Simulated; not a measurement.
**bcc Mo (0 0 1) on polar orthorhombic HfO2 (1 0 0), 2 La on Hf sites of the substrate and one O taken out at each interface (film strained to the substrate, started from cuts of the bulks and a machine-learned relaxation; slabs Hf16La4O42 and Mo30, which can lie off the formulas)**

A periodic stack without vacuum, bcc Mo (0 0 1) on polar orthorhombic HfO2 (1 0 0), 2 La on Hf sites of the substrate and one O taken out at each interface (film strained to the substrate, started from cuts of the bulks and a machine-learned relaxation; slabs Hf16La4O42 and Mo30, which can lie off the formulas): substrate slab Hf16La4O42, film Mo30, surface cells [[-1, 1], [-1, -1]] and [[-2, 1], [-1, -2]], film strained by +1.4 and +2.1 %, outermost planes O/O and Mo/Mo as cut, which need not be the usual terminations and can put a slab off its formula.

The start was prepared with a machine-learned potential, and the result is one local minimum, with the in-plane cell held and forces under 0.04 eV/Å; the film can end far from its bulk form.

Level of theory: PBE (plane waves to 420 eV, PAW). Scalar-relativistic, without spin–orbit coupling; the runs are not spin-polarised; PBE gaps are too small against experiment. Its k-point mesh 4×4×1, Fermi–Dirac width 0.05 eV.

| Quantity | Value |
|---|---|
| interface area | 51.7 Å² |
| period | 24.56 Å |
| heights between the nearest atoms of the two slabs at the two interfaces | 1.66 and 1.41 Å |
| La–Mo contacts across the interfaces within 1.22 times the sum of covalent radii | 19, mean 3.83 Å |
| Mo–O contacts across the interfaces within 1.22 times the sum of covalent radii | 13, mean 2.06 Å |
| Hf–Mo contacts across the interfaces within 1.22 times the sum of covalent radii | 11, mean 3.75 Å |

```xyz
92
Lattice="7.1915 0.0002 0.0146 -0.0454 7.1907 -0.1038 2.4644 -3.3513 24.6168" Properties=species:S:1:pos:R:3 pbc="T T T"
Hf     1.0059     0.2497     2.0940
Hf     5.7856     3.3957     2.2287
Hf     3.9480     5.1044     4.8140
Hf     7.4162     1.7432     4.6929
La     4.6908    -0.3456     1.8451
La     2.2419     3.5321     1.9198
Hf     3.5976     1.4371     4.9327
Hf     7.2419     5.1975     4.9367
O      0.6615    -0.3734     4.0263
O      4.1388     3.1815     3.7822
O      6.4898     1.4661     2.7774
O      5.6565     1.0598     5.4751
O      2.0488     4.6320     5.3746
O      4.6909     1.9284     1.0178
O     -0.4220     6.5018     0.8694
O      2.3587     6.3650     1.0326
O      7.2106     3.8602     0.7647
O      1.5142     1.6317     0.6104
O      4.3092     4.4717     1.0925
O      2.0642     1.6624     3.3631
O      5.6043     5.2124     3.4418
O      3.5828    -0.3928     3.9149
O      7.4771     3.5852     3.6154
Hf     2.0324    -0.0226     7.7162
Hf     5.5803     3.5645     7.6783
Hf     3.8456     5.4537     9.9472
Hf     7.4190     1.8681     9.9793
Hf     5.5446    -0.1146     7.3704
Hf     1.8930     3.4580     7.2552
Hf     3.6990     1.6690    10.3897
Hf     7.2611     5.3093    10.2278
O      7.9435    -0.1427     9.4389
O      4.3879     3.3887     9.4297
O      2.5497     5.1761     8.1440
O      6.1199     1.6038     8.2603
O      5.7944     1.3327    11.1653
O      2.1269     4.8896    10.8773
O      3.8988     3.0075     6.5840
O      7.5300    -0.6654     6.7754
O      3.6876    -0.2229     6.4394
O      7.2004     3.3135     6.2593
O      1.8358     1.5196     6.0360
O      5.4652     5.1521     6.1091
O      2.1255     1.8932     8.6669
O      5.6644     5.4704     8.6414
O      3.9233     0.0853     9.0081
O      7.4987     3.6849     8.8398
La     2.2150    -0.0285    13.2387
La     5.5617     3.4249    13.1245
Hf     5.7328    -0.1906    12.7229
Hf     1.8150     3.5719    12.4423
O      2.4146     4.8919    13.9366
O      7.2304     0.2443    14.3226
O      7.5537    -0.8055    12.0917
O      3.7944    -0.1326    11.5976
O      7.2401     3.5004    11.4022
O      1.7809     1.6496    11.3318
O      5.4338     5.3066    11.2629
O      3.6676     2.9343    12.0745
O      5.1718     5.5602    14.0041
O      4.5573     1.1978    14.0721
O      7.7545     2.9295    14.0252
Mo     6.1322     0.9187    17.5526
Mo     7.6457    -1.9857    17.5204
Mo     3.3368    -0.5278    17.4623
Mo     4.7670     3.7545    17.3647
Mo     1.9724     2.3298    17.4754
Mo     5.4224    -1.4068    16.0472
Mo     7.3407     2.9545    15.9689
Mo     2.4816     4.6991    15.9089
Mo     4.1793     1.4991    15.9873
Mo     7.9695     0.2460    16.0691
Mo     6.1988     0.9749    20.5958
Mo     7.6538    -1.9405    20.6429
Mo     3.3311    -0.4995    20.6090
Mo     4.7523     3.8116    20.5884
Mo     1.8920     2.3914    20.6179
Mo     5.4635    -1.2517    19.1531
Mo     6.9188     3.1013    19.0894
Mo     2.6082     4.5050    19.0468
Mo     4.0407     1.6522    19.1395
Mo     8.3792     0.1977    19.1308
Mo     6.4036     1.0332    23.6662
Mo     7.4643    -1.6482    23.7242
Mo     3.2572    -0.5354    23.6956
Mo     4.6421     3.9755    23.6808
Mo     9.2683     2.1452    23.7715
Mo     5.5024    -1.1459    22.2196
Mo     6.9125     3.1543    22.2640
Mo     2.6037    -2.6552    22.2547
Mo     4.0776     1.6689    22.2515
Mo     8.3227     0.2325    22.1749
```
